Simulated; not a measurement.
The parent structure is Ga (space group Fmmm, No. 69; a hypothetical phase, not in the database extracts checked).

```
Ga
1.0
    0.00000     2.51633     5.18407
    1.39378     0.00000     5.18407
    1.39378     2.51633     0.00000
Ga
2
Direct
  0.87111   0.87111   0.12889
  0.12889   0.12889   0.87111
```

Level of theory: PBE-D3(BJ)/PAW, no spin-orbit coupling, earlier PAW set.

Base values:

The volume per atom is 18.18 Å³. The band gap comes out as zero.

Perturbation: a hydrostatic pressure of 4.5 GPa.

Q: Predict the new volume per atom.

A: The volume per atom decreases by 1.21 Å³ (18.18 Å³ → 16.97 Å³).

Q: What does the calculation give for the band gap after the change?

A: The band gap is still zero.

Load acts through the strain it causes; cell and atoms are relaxed under it. Whether these cells are dynamically stable was not tested. The base started in Cmce and relaxed to Fmmm at this level.
